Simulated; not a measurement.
Thermal properties of Pt in the fcc (Cu type) structure at 300 K from the quasi-harmonic free energy (plane waves, PAW), for several functionals and conditions. The first row is the reference, at zero pressure. Spin-orbit coupling is not included.

```json
[
 {"run": "PBEsol", "q mesh / k mesh": "4×4×4 / 16×16×16", "V (Å³/atom)": "15.16", "α_L (10⁻⁶/K)": "9.6", "bulk modulus B_T (GPa)": "272", "γ": "2.81", "C_P (J/mol/K)": "26.2"},
 {"run": "PBEsol, coarser phonon mesh (3×3×3)", "q mesh / k mesh": "3×3×3 / 15×15×15", "V (Å³/atom)": "15.15", "α_L (10⁻⁶/K)": "?", "bulk modulus B_T (GPa)": "?", "γ": "2.58", "C_P (J/mol/K)": "26.0"},
 {"run": "LDA", "q mesh / k mesh": "4×4×4 / 16×16×16", "V (Å³/atom)": "14.87", "α_L (10⁻⁶/K)": "9.1", "bulk modulus B_T (GPa)": "292", "γ": "2.81", "C_P (J/mol/K)": "26.1"}
]
```

### Question
What belongs in the gaps?

### Answer

- PBEsol, coarser phonon mesh (3×3×3), α_L (10⁻⁶/K): 8.8
- PBEsol, coarser phonon mesh (3×3×3), bulk modulus B_T (GPa): 274

Between the two phonon meshes (the k mesh changes slightly too) α_L moves by more than between PBEsol and LDA, so the 4×4×4 values of α_L and γ are not shown to be converged.

The crystal is held in this phase throughout; melting and phase transitions are not modelled.

The PAW data sets were generated under PBE and serve the other functionals too.

The program is a first-principles code.
